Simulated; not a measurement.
## Mg2Sn, pressure series

Take Mg2Sn (space group Fm-3m, No. 225; a = 6.761 Å) as the base.

Cell and atoms are relaxed at each pressure.

Method: r2SCAN (plane waves to 500 eV, PAW, without spin-orbit coupling).

Computed cases, in order: pressure −2 GPa; pressure −1 GPa; 0 GPa (base); pressure 0.9 GPa; pressure 2.1 GPa; pressure 4.5 GPa; pressure 9 GPa; pressure 15 GPa; pressure 22.5 GPa; pressure 30 GPa.

Q: Between which two neighbouring cases does the band gap open or close?

A: Between pressure 22.5 GPa (0.08 eV) and pressure 30 GPa (zero). The whole series: pressure −2 GPa: 0.11 eV; pressure −1 GPa: 0.16 eV; 0 GPa (base): 0.20 eV; pressure 0.9 GPa: 0.23 eV; pressure 2.1 GPa: 0.27 eV; pressure 4.5 GPa: 0.33 eV; pressure 9 GPa: 0.26 eV; pressure 15 GPa: 0.18 eV; pressure 22.5 GPa: 0.08 eV; pressure 30 GPa: zero.

Load acts through the strain it causes; cell and atoms are relaxed under it. Whether these cells are dynamically stable was not tested. Competing high-pressure phases were not computed.

The program is a first-principles code.
